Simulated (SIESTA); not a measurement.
**A short convergence ladder for Pb (Fm-3m, 1 atom in the cell)**

```xyz
1
Lattice="0.0000 2.4676 2.4676 2.4676 0.0000 2.4676 2.4676 2.4676 0.0000" Properties=species:S:1:pos:R:3 pbc="T T T"
Pb     0.0000     0.0000     0.0000
```

Base method: GGA PBE, numerical atomic orbitals TZP, PseudoDojo PBE standard norm-conserving potentials (rewritten from UPF to PSML) (SIESTA).

Base settings: XC.functional = GGA; XC.authors = PBE; potentials = PseudoDojo PBE standard; PAO.BasisSize = TZP; PAO.EnergyShift = 0.005 Ry; MeshCutoff = 350 Ry; kgrid.MonkhorstPack = 8 8 8; OccupationFunction = MP; OccupationMPOrder = 0; ElectronicTemperature = 100 meV.

Core times come from one kind of shared machine, to one figure; runs under 30 s give none.

**The size of a vacancy's supercell**

On Pb (Fm-3m, 4 atoms in the cell), and larger cells.

Steps: 2 x 2 x 1 supercell, one Pb atom taken out, nothing relaxed; 2 x 2 x 2 supercell, one Pb atom taken out, nothing relaxed; and so on, with the mesh thinned in proportion.

Only quantities that move along the ladder and can be compared are tabulated.

```tsv
atoms	unrelaxed vacancy energy (eV)	core time / last (rough)
4	0.741	0.2
8	0.640	0.4
12	0.478	0.7
18	0.455	1
```

Smallest size that holds the unrelaxed vacancy energy within 0.1 eV of the last step, with all finer ones: 12; the step before is off by 0.18 eV.

On the base run: the starting cell has typed, rounded lattice constants, without a prior relaxation at this level. Its lattice was rescaled by up to half a per cent. Values carry the incompleteness of an atom-centred basis. In the base run, with a pressure of about 3 GPa the cell is away from its equilibrium volume at this level.

Left out of this page: 1 run of the series outside the window shown, repeating another row's setting, or not comparable.
